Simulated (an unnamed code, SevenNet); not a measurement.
## A15 V3Si (cubic form, which distorts at low temperature), equilibrium lattice constant a

Reference value: 4.724 Å (measured, temperature not stated, no zero-point or thermal correction; as tabulated in Zeng et al. (2023), arXiv:2309.11055).

```csv
level (code),value (Å),difference (%)
SevenNet-0 (SevenNet),4.708,-0.34
LDA (unnamed code),4.606,-2.50
PBE (unnamed code),4.701,-0.49
HSE06 (unnamed code),4.662,-1.31
PBE0 (unnamed code),4.665,-1.25
```

The reference's temperature isn't stated, so close values are not ranked against it. LDA (-2.50 %) is furthest from the reference, and both hybrids, HSE06 (-1.31 %) and PBE0 (-1.25 %), also fall clearly short of it. The PBE0 energies scatter about their fitted curve, so the small difference between PBE0 and HSE06 is not resolved.

The reference has no zero-point or thermal correction, while the calculations are for a static lattice, so the differences are not the levels' errors alone. A static lattice is as a rule a little smaller than the measured one. The crystal itself was run without spin with LDA, PBE, HSE06, PBE0. LDA, PBE, HSE06, PBE0: symmetry holds this phase in the static calculation, where it need not be a minimum. HSE06, PBE0: the run has no spin polarisation, so it can have missed a magnetic state. Cutoffs and k meshes differ between the levels. The unnamed code's density-functional and Hartree–Fock values are scalar-relativistic unless marked +SOC, with PAW data made under PBE.

Machine-learned potentials (SevenNet-0) are trained on DFT data, which may include these solids.

Differences are worked out from the printed values.

The unnamed code is a first-principles code.
